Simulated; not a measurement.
A 112-atom cell of N on the O site in Ta2O5 (C2/c), charge 0, off equilibrium (a step of a relaxation). These are PBE, PAW (plane waves to 420 eV) values and carry that method's errors. 2×2×2 shifted k-points, spin-polarised from a moment of 1 μB. The relaxation began from the geometry relaxed at the charge before, with small random moves.

```
112
Lattice="12.923 0.000 0.163 0.000 9.852 0.000 -2.681 0.000 10.861" Properties=species:S:1:pos:R:3 pbc="T T T"
Ta     1.462     1.228     1.471
Ta     0.790     3.716     4.152
Ta     3.657     1.236     4.022
Ta     4.330     3.678     1.311
Ta     7.242     1.242     4.278
Ta     7.923     3.681     1.553
Ta    10.791     1.214     1.398
Ta    10.101     3.696     4.119
O     -0.334     0.545     1.349
O     -1.015     4.371     4.097
N      0.170     2.186     5.318
O      0.808     2.760     2.564
O      1.794     0.350     3.428
O      2.471     4.587     0.720
O      3.324     2.129     2.067
O      2.585     2.769     4.789
O      5.005     0.252     0.164
O      4.327     4.687     2.852
O      5.449     1.932     4.153
O      6.126     3.002     1.436
O      7.255     0.249     2.725
O      6.586     4.676     5.436
O      8.931     2.123     0.808
O      8.258     2.800     3.528
O      9.101     0.339     4.864
O      9.778     4.585     2.145
O     10.775     2.211     2.947
O     11.445     2.714     0.234
Ta     0.097     1.171     6.948
Ta    -0.550     3.708     9.610
Ta     2.325     1.251     9.465
Ta     2.954     3.670     6.738
Ta     5.917     1.243     9.707
Ta     6.562     3.679     6.988
Ta     9.424     1.214     6.830
Ta     8.776     3.711     9.540
O     -1.699     0.536     6.790
O     -2.347     4.380     9.501
O     -1.196     2.203    10.761
O     -0.535     2.715     8.063
O      0.477     0.327     8.914
O      1.139     4.614     6.167
O      1.995     2.126     7.527
O      1.316     2.801    10.216
O      3.665     0.245     5.582
O      2.988     4.679     8.289
O      4.122     1.929     9.590
O      4.769     3.009     6.856
O      5.914     0.248     8.150
O      5.244     4.674    10.860
O      7.582     2.125     6.240
O      6.915     2.803     8.952
O      7.772     0.334    10.292
O      8.437     4.586     7.579
O      9.432     2.206     8.387
O     10.108     2.705     5.674
Ta     1.471     6.138     1.483
Ta     0.789     8.644     4.184
Ta     3.662     6.179     4.032
Ta     4.330     8.605     1.310
Ta     7.254     6.173     4.274
Ta     7.922     8.601     1.562
Ta    10.790     6.138     1.400
Ta    10.115     8.638     4.114
O     -0.333     5.468     1.370
O     -1.013     9.301     4.060
O      0.126     7.153     5.350
O      0.800     7.646     2.635
O      1.829     5.303     3.426
O      2.477     9.512     0.729
O      3.322     7.059     2.059
O      2.654     7.727     4.784
O      4.998     5.171     0.143
O      4.321     9.601     2.873
O      5.464     6.854     4.149
O      6.127     7.926     1.438
O      7.258     5.172     2.720
O      6.583     9.602     5.440
O      8.931     7.049     0.806
O      8.258     7.727     3.520
O      9.105     5.257     4.867
O      9.777     9.515     2.148
O     10.773     7.139     2.948
O     11.454     7.634     0.235
Ta     0.121     6.146     6.895
Ta    -0.547     8.625     9.641
Ta     2.315     6.175     9.453
Ta     2.986     8.609     6.749
Ta     5.913     6.174     9.705
Ta     6.576     8.597     6.992
Ta     9.450     6.136     6.826
Ta     8.783     8.631     9.545
O     -1.679     5.476     6.788
O     -2.344     9.308     9.502
O     -1.216     7.135    10.786
O     -0.530     7.644     8.079
O      0.466     5.263     8.872
O      1.154     9.517     6.161
O      1.982     7.059     7.504
O      1.312     7.720    10.223
O      3.656     5.151     5.559
O      2.994     9.602     8.305
O      4.116     6.848     9.582
O      4.787     7.919     6.868
O      5.917     5.177     8.151
O      5.248     9.600    10.867
O      7.585     7.050     6.236
O      6.918     7.728     8.953
O      7.766     5.265    10.294
O      8.432     9.507     7.581
O      9.434     7.140     8.378
O     10.101     7.638     5.662
```

Task: Which atoms (counted from 1) feel the largest forces, and how much energy is released by the end of this relaxation?

Result: 
```tsv
atom	Fx	Fy	Fz	size (eV/Å)
Ta32	0.21	0.20	0.47	0.55
Ta30	0.16	0.22	0.39	0.47
```
Relaxation lowers the energy by 0.029 eV.
